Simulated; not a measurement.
Start of a relaxation of Ga(P,As) alloy cell Ga4AsP3 (zinc blende start), prepared with a machine-learned potential:

```
CELL_PARAMETERS angstrom
     -5.56507     5.56513     5.56506
      5.56538    -5.56511     5.56534
      5.56463     5.56466    -5.56503
ATOMIC_POSITIONS crystal
  Ga 0.99926 0.26086 0.75092
  Ga 0.00113 0.50274 0.50076
  Ga 0.99959 0.73928 0.23984
  Ga 0.26031 0.99874 0.76052
  Ga 0.98956 0.98999 0.00102
  Ga 0.25008 0.26052 0.51042
  Ga 0.24926 0.50991 0.24896
  Ga 0.49920 0.75002 0.75099
  Ga 0.25132 0.75080 0.99953
  Ga 0.51225 0.00177 0.50067
  Ga 0.51052 0.25018 0.25089
  Ga 0.74825 0.49781 0.74865
  Ga 0.48882 0.48947 0.98942
  Ga 0.73945 0.73851 0.49917
  Ga 0.75011 0.00999 0.24957
  Ga 0.75141 0.24998 0.99884
  P  0.24943 0.50224 0.99929
  P  0.25077 0.74688 0.75074
  As 0.25277 0.99989 0.50080
  P  0.50366 0.25094 0.00151
  As 0.25134 0.25200 0.25069
  P  0.50251 0.50321 0.75162
  P  0.49835 0.75006 0.50119
  P  0.74619 0.00003 0.99853
  P  0.49998 0.99913 0.24873
  P  0.75060 0.25207 0.75120
  P  0.75147 0.49758 0.50144
  P  0.99921 0.74558 0.99620
  As 0.74731 0.74872 0.24732
  As 0.99912 0.00045 0.75048
  P  0.99834 0.25398 0.50073
  P  0.99840 0.49671 0.24937
```

All values below come from PBE (plane waves to 420 eV, PAW). Scalar-relativistic, without spin–orbit coupling. Its k-point mesh 3×3×3, Fermi–Dirac width 0.01 eV.

Held fixed: nothing of the cell; free forces relaxed under 0.03 eV/Å.

**Question.** What does it relax into, and how much energy is released?

**Answer.** The energy falls by 0.083 eV, and the end has space group P1.

```
CELL_PARAMETERS angstrom
     -5.56349     5.56364     5.56262
      5.56403    -5.56353     5.56305
      5.56280     5.56285    -5.56251
ATOMIC_POSITIONS crystal
  Ga 0.99943 0.25731 0.75077
  Ga 0.00103 0.50269 0.50064
  Ga 0.99927 0.74273 0.24330
  Ga 0.25672 0.99864 0.75694
  Ga 0.99301 0.99337 0.00106
  Ga 0.25000 0.25720 0.50668
  Ga 0.24942 0.50600 0.24898
  Ga 0.49933 0.74993 0.75081
  Ga 0.25117 0.75079 0.99975
  Ga 0.50854 0.00150 0.50052
  Ga 0.50650 0.24998 0.25070
  Ga 0.74822 0.49804 0.74879
  Ga 0.49277 0.49330 0.99331
  Ga 0.74305 0.74208 0.49916
  Ga 0.75029 0.00635 0.24985
  Ga 0.75123 0.24990 0.99896
  P  0.24917 0.50196 0.99912
  P  0.25098 0.74821 0.75098
  As 0.25257 0.00005 0.50074
  P  0.50308 0.25009 0.00108
  As 0.25085 0.25161 0.25064
  P  0.50085 0.50187 0.75110
  P  0.49892 0.74998 0.50094
  P  0.74719 0.99995 0.99907
  P  0.50102 0.00002 0.24915
  P  0.75079 0.25171 0.75078
  P  0.75088 0.49805 0.50094
  P  0.99892 0.74594 0.99689
  As 0.74746 0.74846 0.24755
  As 0.99920 0.00018 0.75076
  P  0.99901 0.25409 0.50105
  P  0.99912 0.49800 0.24898
```
